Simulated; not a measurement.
A set of related cells and their work function (top / bottom face where they differ).

Cell A: a slab of composition Au9, 9 atoms, hexagonal cell of 2.86 Å (7.1 Å²), symmetry P-3m1 within 0.02 Å, 20.1 Å thick under 15 Å of vacuum, in-plane vectors held at the given values, so it may be strained; planes from bottom to top: Au × 9; a model cell; spin state with PBE: run without spin, k-point mesh 18×18×1.
```
CELL_PARAMETERS angstrom
      2.85615     0.00000     0.00000
      1.42807     2.47349     0.00000
      0.00000     0.00000    34.84471
ATOMIC_POSITIONS crystal
  Au 0.33333 0.33333 0.21130
  Au 0.66667 0.66667 0.28457
  Au 0.00000 0.00000 0.35627
  Au 0.33333 0.33333 0.42808
  Au 0.66667 0.66667 0.50000
  Au 0.00000 0.00000 0.57192
  Au 0.33333 0.33333 0.64373
  Au 0.66667 0.66667 0.71543
  Au 0.00000 0.00000 0.78870
```

Cell B: a slab of composition Au9, 9 atoms, hexagonal cell of 2.88 Å (7.2 Å²), symmetry P-3m1 within 0.02 Å, 19.8 Å thick under 15 Å of vacuum, in-plane vectors held at the given values, so it may be strained; planes from bottom to top: Au × 9; a model cell; spin state with PBE: run without spin, k-point mesh 18×18×1.
```
CELL_PARAMETERS angstrom
      2.88500     0.00000     0.00000
      1.44250     2.49848     0.00000
      0.00000     0.00000    34.84471
ATOMIC_POSITIONS crystal
  Au 0.33333 0.33333 0.21635
  Au 0.66667 0.66667 0.28826
  Au 0.00000 0.00000 0.35869
  Au 0.33333 0.33333 0.42931
  Au 0.66667 0.66667 0.50000
  Au 0.00000 0.00000 0.57069
  Au 0.33333 0.33333 0.64131
  Au 0.66667 0.66667 0.71174
  Au 0.00000 0.00000 0.78365
```

Cell C: a slab of composition Au9, 9 atoms, hexagonal cell of 2.91 Å (7.4 Å²), symmetry P-3m1 within 0.02 Å, 19.5 Å thick under 15 Å of vacuum, in-plane vectors held at the given values, so it may be strained; planes from bottom to top: Au × 9; a model cell; spin state with PBE: run without spin, k-point mesh 18×18×1.
```xyz
9
Lattice="2.9138 0.0000 0.0000 1.4569 2.5235 0.0000 0.0000 0.0000 34.8447" Properties=species:S:1:pos:R:3 pbc="T T T"
Au     1.4569     0.8412     7.6890
Au     2.9138     1.6823    10.1522
Au     0.0000     0.0000    12.5702
Au     1.4569     0.8412    14.9951
Au     2.9138     1.6823    17.4224
Au     0.0000     0.0000    19.8496
Au     1.4569     0.8412    22.2745
Au     2.9138     1.6823    24.6925
Au     0.0000     0.0000    27.1557
```

Computed with an electronic-structure code (plane waves, PAW), its PAW set soft_1, cutoff 420 eV. The structures are at rest with PBE, within the held lattices. Neutral cells; Fermi-Dirac smearing of at most 0.10 eV in the solids, energies taken to zero width. The structures are the rest points that the relaxations reached, not proven lowest. The runs are scalar-relativistic, without spin-orbit coupling. Values are for these cell sizes. A dispersion term ran beside these levels; it doesn't touch the electrons. Vacuum level less Fermi level; the slabs are metallic.

Task: Predict the work function (top / bottom face where they differ) (eV) of each cell with PBE.

Result: 
```json
[
 {"cell": "A", "PBE": "5.32"},
 {"cell": "B", "PBE": "5.27"},
 {"cell": "C", "PBE": "5.22"}
]
```

With PBE the top face's value is lowest for C and highest for A.

The program is an electronic-structure code.
